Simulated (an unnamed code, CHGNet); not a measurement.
# Sc (hcp), prismatic {10-10} plane, cut in the gap of 0.96 Å, slip along 1/3<11-20>

One fault in a tilted periodic cell of 12 layers (17.240 Å high, held); atoms relax along the normal alone, which with the held height raises the peaks somewhat. Slip vector 3.318 Å long. Levels: PBE (unnamed code, plane waves, PAW) and the machine-learned potential CHGNet 0.3.0.

Spin-orbit coupling is left out.

```csv
fraction of slip,CHGNet γ (mJ/m²),PBE γ (mJ/m²)
0.000,0,0
0.083,33,104
0.167,120,[?]
0.250,243,661
0.333,374,908
0.417,469,[?]
0.500,503,1100
0.583,469,[?]
0.667,374,908
0.750,243,661
0.833,120,[?]
0.917,33,104
```

Complete the blanks.


- 0.167, PBE γ (mJ/m²): 363
- 0.417, PBE γ (mJ/m²): 1060
- 0.583, PBE γ (mJ/m²): 1060
- 0.833, PBE γ (mJ/m²): 363

At the PBE peak CHGNet gives 46 % of the PBE energy.
